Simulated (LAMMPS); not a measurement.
An MD run on Ge (diamond structure), 4096 atoms, at 1270 K and 0 GPa, heated as the crystal.

All values are model results, not measurements: classical MD, pair style tersoff, file SiCGe.tersoff (SiCGe.tersoff-Si(D)-Ge); code LAMMPS.

```
Item                                                                                 Result
---------------------------------------  --------------------------------------------------
state found                                             crystal; no diffusion seen in 30 ps
density                                                               5.1657 ± 0.0002 g/cm³
volume per atom                                                         23.3475 ± 0.0009 Å³
enthalpy per atom                                                       -3.5110 ± 0.0002 eV
first peak of g(r)                                                       2.46 Å, height 4.4
coordination number                                                4.00 (counted to 3.10 Å)
most common Ge-Ge-Ge angle               in the 3° bin centred on 109.5° (mean of all 109°)
mean frequency of the velocity spectrum                                             6.3 THz
cost                                                  about 5 core-minutes (a rough figure)
```

Potential: file SiCGe.tersoff of the LAMMPS distribution; its header cites Tersoff, Phys Rev B, 39, 5566 (1989).

States go by the mean squared displacement: a species diffuses where it passes 1.5 Å², still rises and gives D over 1e-6 cm²/s; a crystal has left its structure where atoms lie 0.35 Å off their sites on average or a cubic box changes its shape by 3 %.

Real germanium is liquid at this temperature. A perfect crystal without surfaces can outlast its melting point in so short a run, so the state found doesn't show which phase is stable in the model.

The ± values are statistical; the model's systematic error is not in them.
